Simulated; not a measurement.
The reference is Ga2O3 in the corundum structure (space group R-3c, No. 167).

```xyz
10
Lattice="2.5002 1.4435 4.4829 -2.5002 1.4435 4.4829 0.0000 -2.8869 4.4829" Properties=species:S:1:pos:R:3 pbc="T T T"
Ga     0.0000     0.0000     8.6650
Ga     0.0000     0.0000     1.9407
Ga     0.0000     0.0000     4.7837
Ga     0.0000     0.0000    11.5081
O      0.7570     1.5758     5.6037
O     -1.7432    -0.1323     5.6037
O     -0.7570    -1.5758     7.8451
O     -0.9861     1.4435     7.8451
O      1.7432     0.1323     7.8451
O      0.9861    -1.4435     5.6037
```

Cartesian axes are those of the cell as printed.

Computed with DFT with PBEsol, PAW potentials and a 420 eV plane-wave cutoff, no SOC.

Strains are applied to the cell and any free atomic positions relax.

One change was made to it. Results:

```tsv
quantity	base	after
electron mass	0.22 mₑ (at Γ)	0.22 mₑ (at Γ)
energy relative to the base (free energy F)	0 meV/atom	+2.5 meV/atom
shortest interatomic distance	1.931 Å	1.917 Å
smallest direct gap	2.95 eV	2.94 eV
```

Task: Which change produced these results?
A. tensor shear ε_xz = +0.40 %
B. tensor shear ε_xz = +2.00 %
C. tensor shear ε_xz = +1.60 %
D. tensor shear ε_xz = +0.80 %

Result: C, tensor shear ε_xz = +1.60 %. For comparison, the energy relative to the base in the other runs: tensor shear ε_xz = +2.00 % gives +4.0 meV/atom; tensor shear ε_xz = +0.40 % gives +0.2 meV/atom; tensor shear ε_xz = +0.80 % gives +0.6 meV/atom.

Masses are band curvatures over ±0.01 Å⁻¹ around the edge. No phonon test of stability was made.
